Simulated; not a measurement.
Consider a 24-atom cell of (Zr,Ce)O2 started in the monoclinic (baddeleyite) structure, site fractions Zr 0.500, Ce 0.500, short-range order -0.29 among the nearest mixed sites of the first mixed sublattice (0 is random, a negative value favours unlike neighbours), space group P1 at the end, its cell sheared by up to 8° against the end member's. Its start:

```xyz
24
Lattice="10.6888 -0.0287 -1.5903 -0.0138 5.4308 0.0049 -0.0209 0.0051 5.5656" Properties=species:S:1:pos:R:3 pbc="T T T"
Ce     1.4121     2.5515     3.7272
Zr     6.8047     2.5307     2.8976
Zr     3.8361     2.9369     1.0504
Zr     9.1884     2.8897     0.2338
Ce     3.8777     5.2739     3.7998
Ce     9.2150     5.2240     3.0689
Zr     1.4958     0.2233     0.9601
Ce     6.7795     0.1912     0.2064
O      0.4579     0.8436     4.7527
O      5.7371     1.0396     3.8954
O      4.9532     4.3887     0.0462
O     10.3793     4.3588    -0.6817
O      5.0217     3.6640     2.7838
O     10.2394     3.5641     2.0148
O      0.2346     1.6503     1.9009
O      5.6013     1.7774     1.1809
O      2.3799     4.0879     5.1631
O      7.7241     3.9501     4.3086
O      2.9479     1.4176    -0.2446
O      8.3093     1.4184    -1.1049
O      2.8546     1.3632     2.3757
O      8.2024     1.3946     1.6812
O      2.4324     4.1263     2.2419
O      7.7631     4.0209     1.5046
```

Methods: PBE (plane waves to 420 eV, PAW); HSE06 (plane waves to 420 eV, PAW). Geometries and values that name no level are of the first. No spin–orbit coupling; the runs are not spin-polarised; PBE gaps are too small against experiment; cerium has no Hubbard term. Its k-point mesh 2×4×4, Fermi–Dirac width 0.01 eV. HSE06 ran on meshes of its own (2×3×3); its edges and gaps are taken over the mesh and over extra points off it, mostly where PBE has its edges.

Problem. Predict the alloy's volume, bond lengths and gap.

Solution. 
| Property | Result |
|---|---|
| volume per atom | 12.81 Å³ |
| Ce–O bonds (within 1.22 times the sum of covalent radii) | 2.360 Å on average, from 2.243 to 2.451 (32) |
| O–Zr bonds (within 1.22 times the sum of covalent radii) | 2.224 Å on average, from 2.046 to 2.506 (28) |
| check of the structure type | not passed: over a tenth of the atoms count other neighbours than the ideal type within 1.2 times their shortest bond (scaled by covalent radii), so no mixing enthalpy is given |
| PBE gap over the mesh and listed points off it | 1.84 eV |
| HSE06 gap (2×3×3 mesh) | 3.45 eV |
